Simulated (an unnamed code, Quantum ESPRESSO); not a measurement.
# Code comparison for LaMg6Nb (Amm2, 8 atoms in the cell)

Self-consistent single point.

```
LaMg6Nb
1.0
    5.07303     0.00000     0.00000
    0.00000     3.25044     5.78244
    0.00000    -3.25044     5.78244
La Mg Nb
1 6 1
Direct
  0.00000   0.80737   0.80737
  0.00000   0.81032   0.33814
  0.00000   0.33814   0.81032
  0.00000   0.33328   0.33328
  0.50000   0.66642   0.18792
  0.50000   0.18792   0.66642
  0.50000   0.16928   0.16928
  0.50000   0.68725   0.68725
```

All programs got the same cell, k-point mesh and kind of occupations (in the unnamed code's words: kpoints.mp_grid.grid = 4 3 3; scf.occupations.method = gaussian; scf.occupations.width = 0.0147 Ry); potentials, basis and cutoffs are each program's usual ones.

| code | model | pressure (GPa) | largest force (eV/Å) | cutoff |
|---|---|---|---|---|
| Quantum ESPRESSO | PBEsol, GBRV 1.5 ultrasoft (PBESOL) pseudopotentials | -1.70 | 0.321 | 40 Ry |
| unnamed code | PBEsol, PAW files made with PBE | -1.75 | 0.344 | default |

Size of the force on each atom (eV/Å): Sizes of forces hide their directions.

```json
[
 {"code": "Quantum ESPRESSO", "La1": "0.321", "Mg2": "0.004", "Mg3": "0.004", "Mg4": "0.058", "Mg5": "0.102", "Mg6": "0.102", "Mg7": "0.064", "Nb8": "0.240"},
 {"code": "unnamed code", "La1": "0.344", "Mg2": "0.002", "Mg3": "0.002", "Mg4": "0.059", "Mg5": "0.101", "Mg6": "0.101", "Mg7": "0.065", "Nb8": "0.260"}
]
```

The spread over the programs that give each value: pressure within 0.05 GPa; largest force within 0.023 eV/Å.

The starting cell comes from a database of computed structures (which also holds hypothetical and non-ambient phases and stackings), without a prior relaxation at this level. Its lattice was rescaled by a random factor within 2.5 % of one. On the unnamed code's run: Spin polarisation is off.

Problem. Why do the programs differ, and what cannot be compared?

Solution. Differences of this kind can come from the potentials, where these differ, and from what each basis and cutoff leave unconverged. The zero of total energies and Fermi levels follows the potentials and each program's conventions, so they are not compared here. The unnamed code's pressure is given at a fixed set of plane waves, as the other plane-wave codes print theirs. Both programs used the same smearing width, 0.0147 Ry, so it isn't a cause.

Left out of this page: ABINIT (stopped by limits of time or memory); CP2K and SIESTA (unsound by tests on forces, stress, charge or solver warnings); Elk and FLEUR (not drawn, or without a comparable value).

The unnamed code is an electronic-structure program.

Keys are those of the unnamed code.
